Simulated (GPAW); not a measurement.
Worked example: self-consistent single point of Rb (Im-3m, 1 atom in the cell) in GPAW.

Method of the run: LDA (Perdew-Wang 92), GPAW PAW datasets LDA (gpaw-data 1.0.1) (plane waves; GPAW).

```
Rb
1.0
   -2.83347     2.83347     2.83347
    2.83347    -2.83347     2.83347
    2.83347     2.83347    -2.83347
Rb
1
Cartesian
  0.00000   0.00000   0.00000
```

Reference input (self-consistent single point, DFT LDA (Perdew-Wang 92), plane waves, GPAW PAW datasets LDA (gpaw-data 1.0.1)): mode = pw; ecut = 600 eV; xc = LDA; kpts = 5 5 5; mesh shift (steps) = 0 0 0; occupations.name = fermi-dirac; occupations.width = 0.1 eV; nbands = -9; convergence.density = 1e-05 e/electron; convergence.energy = 1e-05 eV/electron; symmetry.symmorphic = false; symmetry.tolerance = 0.0005. This run's input differs from it in these lines:

```diff
@@ -13,4 +13,4 @@
             xc='LDA',
-            kpts=(5, 5, 5),
-            occupations={'name': 'fermi-dirac', 'width': 0.1},
+            kpts={'size': (4, 4, 4), 'gamma': True},
+            occupations={'name': 'improved-tetrahedron-method'},
             nbands=-9,
```

Output, abridged:

```
     iter     time        total  log10-change:
                         energy   eigst   dens
iter:   1 --:--:--    -1.231071
iter:   2 --:--:--    -1.185571   -2.01  -1.37
iter:   3 --:--:--    -1.071126   -2.29  -1.40
iter:   4 --:--:--    -1.071786   -3.67  -1.82
iter:   5 --:--:--    -1.072048   -3.34  -1.87
iter:   6 --:--:--    -1.071872   -5.23  -2.88
iter:   7 --:--:--    -1.071865   -6.33  -3.20
iter:   8 --:--:--    -1.071843c  -6.03  -3.33
iter:   9 --:--:--    -1.071843c  -7.53c -4.70
iter:  10 --:--:--    -1.071842c  -8.21c -4.70
iter:  11 --:--:--    -1.071842c  -8.68c -4.61
iter:  12 --:--:--    -1.071843c  -7.70c -4.41
iter:  13 --:--:--    -1.071843c  -8.46c -4.41
iter:  14 --:--:--    -1.071843c  -9.73c -5.09c
Converged after 14 iterations.

Dipole moment: (0.000000, -0.000000, -0.000000) |e|*Ang

Energy contributions relative to reference atoms: (reference = -81006.756710)

Kinetic:         +0.570102
Potential:       -0.581549
External:        +0.000000
XC:              -1.047312
Entropy (-ST):   +0.000000
Local:           -0.013083
SIC:             +0.000000
--------------------------
Free energy:     -1.071843
Extrapolated:    -1.071843

Showing only first 2 kpts
 Kpt  Band  Eigenvalues  Occupancy
  0     2    -11.94672    2.00000
  0     3    -11.94672    2.00000
  0     4     -1.01987    2.00000
  0     5      4.55040    0.00000

  1     2    -11.96329    2.00000
  1     3    -11.94666    2.00000
  1     4     -0.30707    2.19108
  1     5      3.41871    0.00000

Fermi level: 0.99328

No gap
No difference between direct/indirect transitions
Energy (eV): -1.071843

Forces in eV/Ang:
  0 Rb    0.00000    0.00000   -0.00000

Stress tensor:
     0.002712     0.000000    -0.000000
     0.000000     0.002712     0.000000
    -0.000000     0.000000     0.002712
Stress (GPa, Voigt): [ 0.4346  0.4346  0.4346  0.     -0.      0.    ]
```

The run converged in 14 iterations. GPAW prints stress with tension positive. Against the reference run the free energy drops by 22.4 meV/atom and the pressure hardly changes (-0.44 to -0.43 GPa). The crystal and functional are the same, so the energy drop is a numerical effect of the coarse k-mesh and the changed occupations, and the reference's free energy also holds a smearing entropy term. The occupancy above 2 comes from the corrected weights of the improved tetrahedron method, not from extra electrons in the band.

The starting cell has typed, rounded lattice constants, without a prior relaxation at this level. Its lattice was rescaled by up to half a per cent.
